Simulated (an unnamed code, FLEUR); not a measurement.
An unnamed-code input for a self-consistent single point of Tc3Pd (P-6m2, 4 atoms in the cell) (DFT, PBEsol, plane waves, PAW files):

Unnamed-code input:
```yaml
# Tc3Pd
crystal:
  lattice:
    - [2.68894000, 0.00000000, 0.00000000]
    - [-1.34447000, 2.32869000, 0.00000000]
    - [0.00000000, 0.00000000, 8.75923200]
  atoms:
    - { symbol: Tc, position_ang: [0.00000000, 0.00000000, 0.00000000] }
    - { symbol: Tc, position_ang: [-0.00000134, 1.55246078, 6.61970199] }
    - { symbol: Tc, position_ang: [-0.00000134, 1.55246078, 2.13953001] }
    - { symbol: Pd, position_ang: [0.00000000, 0.00000000, 4.37961600] }
kpoints:
  mp_grid: { grid: [14, 14, 4] }
hamiltonian:
  xc: pbesol
  pseudopotentials: { paw: { folder: ./paw }, kind: paw }
scf:
  occupations: { method: gaussian, width: 0.136 eV }
output:
  forces: true
  eigenvalues: true
  stress: true
```

### Question
Translate this input to FLEUR.

### Answer
One input that does it (others would too):

Input of the input generator:

```
Tc3Pd
&input film=f /
5.0813597845 0.0000000884 0.0000000000
-2.5406799688 4.4005866149 0.0000000000
0.0000000000 0.0000000000 16.5525495421
1.0
1.0 1.0 1.0

4
43 -0.0000001667 0.0000001667 0.0000000000
43 0.3333331667 0.6666668333 0.7557400000
43 0.3333331667 0.6666668333 0.2442600000
46 -0.0000001667 0.0000001667 0.5000000000

&comp jspins=1 /
&exco xctyp='PBEs' /
&kpt div1=14 div2=14 div3=4 gamma=t /
&end /
```

```xml
<?xml version="1.0" encoding="UTF-8" standalone="no"?>
<fleurInput fleurInputVersion="0.39">
   <comment>
      Tc3Pd                                                                                               
   </comment>
   <calculationSetup>
      <cutoffs Kmax="4.4" Gmax="13.2" GmaxXC="13.2" numbands="0"/>
      <scfLoop itmax="60" minDistance="0.00001" maxIterBroyd="99" imix="Anderson" alpha="0.05" precondParam="0.0" spinf="2.0"/>
      <coreElectrons ctail="T" frcor="F" kcrel="0" coretail_lmax="0"/>
      <xcFunctional name="PBEs" relativisticCorrections="F"/>
      <magnetism jspins="1"/>
      <soc l_soc="F" theta="0.0" phi="0.0" spav="F"/>
      <expertModes spex="0" secvar="F"/>
      <geometryOptimization l_f="T" forcealpha="1.0" forcemix="BFGS" epsdisp="0.00001" epsforce="0.00001"/>
      <ldaU l_linMix="F" mixParam="0.05" spinf="1.0"/>
   </calculationSetup>
   <cell>
      <bzIntegration valenceElectrons="61.0" mode="gauss" fermiSmearingEnergy="0.00499791">
         <kPointListSelection listName="default-1"/>
         <!-- k-points included here -->
         <xi:include xmlns:xi="http://www.w3.org/2001/XInclude" href="kpts.xml"> </xi:include>
      </bzIntegration>
      <!-- symmetry operations included here -->
      <xi:include xmlns:xi="http://www.w3.org/2001/XInclude" href="sym.xml"> </xi:include>
      <bulkLattice scale="1.0">
         <bravaisMatrix>
            <row-1>    5.0813597845000000     0.0000000884000000     0.0000000000000000</row-1>
            <row-2>   -2.5406799688000001     4.4005866148999999     0.0000000000000000</row-2>
            <row-3>    0.0000000000000000     0.0000000000000000    16.5525495420999995</row-3>
         </bravaisMatrix>
      </bulkLattice>
   </cell>
   <atomSpecies>
      <species name="Technetium (Tc)" element="Tc" atomicNumber="43">
         <mtSphere radius="2.29" gridPoints="807" logIncrement="0.016"/>
         <atomicCutoffs lmax="10" lnonsphr="8"/>
         <electronConfig flipSpins="F">
            <coreConfig>(1s1/2) (2s1/2) (2p1/2) (2p3/2) (3s1/2) (3p1/2) (3p3/2) (3d3/2) (3d5/2)</coreConfig>
            <valenceConfig>(4s1/2) (4p1/2) (4p3/2) (5s1/2) (4d3/2) (4d5/2)</valenceConfig>
            <stateOccupation state="(4d3/2)" spinUp="1.0" spinDown="1.0"/>
            <stateOccupation state="(4d5/2)" spinUp="1.5" spinDown="1.5"/>
         </electronConfig>
         <energyParameters s="5" p="5" d="4" f="4"/>
         <lo type="SCLO" l="0" n="4" eDeriv="0"/>
         <lo type="SCLO" l="1" n="4" eDeriv="0"/>
      </species>
      <species name="Palladium (Pd)" element="Pd" atomicNumber="46">
         <mtSphere radius="2.33" gridPoints="819" logIncrement="0.016"/>
         <atomicCutoffs lmax="10" lnonsphr="8"/>
         <electronConfig flipSpins="F">
            <coreConfig>(1s1/2) (2s1/2) (2p1/2) (2p3/2) (3s1/2) (3p1/2) (3p3/2) (4s1/2) (3d3/2) (3d5/2)</coreConfig>
            <valenceConfig>(4p1/2) (4p3/2) (5s1/2) (4d3/2) (4d5/2)</valenceConfig>
            <stateOccupation state="(5s1/2)" spinUp="0.5" spinDown="0.5"/>
            <stateOccupation state="(4d3/2)" spinUp="1.8" spinDown="1.8"/>
            <stateOccupation state="(4d5/2)" spinUp="2.7" spinDown="2.7"/>
         </electronConfig>
         <energyParameters s="5" p="5" d="4" f="4"/>
         <lo type="SCLO" l="1" n="4" eDeriv="0"/>
      </species>
   </atomSpecies>
   <atomGroups>
      <atomGroup species="Technetium (Tc)">
         <relPos label="                   1">.0000000000 .0000000000 .0000000000</relPos>
         <force calculate="T" relaxXYZ="TTT"/>
      </atomGroup>
      <atomGroup species="Technetium (Tc)">
         <relPos label="                   2">1.000/3.000 -1.000/3.000 -.2442600000</relPos>
         <relPos label="                   3">1.000/3.000 -1.000/3.000 .2442600000</relPos>
         <force calculate="T" relaxXYZ="TTT"/>
      </atomGroup>
      <atomGroup species="Palladium (Pd)">
         <relPos label="                   4">.0000000000 .0000000000 1.000/2.000</relPos>
         <force calculate="T" relaxXYZ="TTT"/>
      </atomGroup>
   </atomGroups>
   <output dos="F" band="F" slice="F">
      <checks vchk="F" cdinf="F"/>
      <bandDOS minEnergy="-.5*Htr" maxEnergy="0.5*Htr" sigma="0.015" storeEVData="T"/>
      <vacuumDOS vacdos="F" integ="F" star="F" nstars="0" locx1="0.0" locy1="0.0" locx2="0.0" locy2="0.0" nstm="0" tworkf="0.0"/>
      <unfoldingBand unfoldBand="F" supercellX="1" supercellY="1" supercellZ="1"/>
      <plotting iplot="0" polar="F">
         <plot TwoD="T" vec1="  1.0  0.0  0.0" vec2="  0.0  1.0  0.0" vec3="  0.0  0.0  1.0" zero="  0.0  0.0  0.0" file="plot"/>
      </plotting>
      <chargeDensitySlicing numkpt="0" minEigenval="0.0" maxEigenval="0.0" nnne="0" pallst="F"/>
      <specialOutput eonly="F"/>
      <magneticCircularDichroism mcd="F" energyLo="-10.0" energyUp="0.0"/>
   </output>
  <!-- We include the file relax.xml here to enable relaxations (see documentation) -->
  <xi:include xmlns:xi="http://www.w3.org/2001/XInclude" href="relax.xml"> <xi:fallback/> </xi:include>
</fleurInput>
```

Basis settings and potentials, where a program has them, do not carry over. Nor does the request for the stress: this FLEUR input asks for forces only. This input uses DFT, PBEsol, all-electron FLAPW (FLEUR), scalar-relativistic valence.

The starting cell comes from a database of computed structures (which also holds hypothetical and non-ambient phases and stackings), without a prior relaxation at this level. Its lattice was rescaled by a random factor within 2.5 % of one.
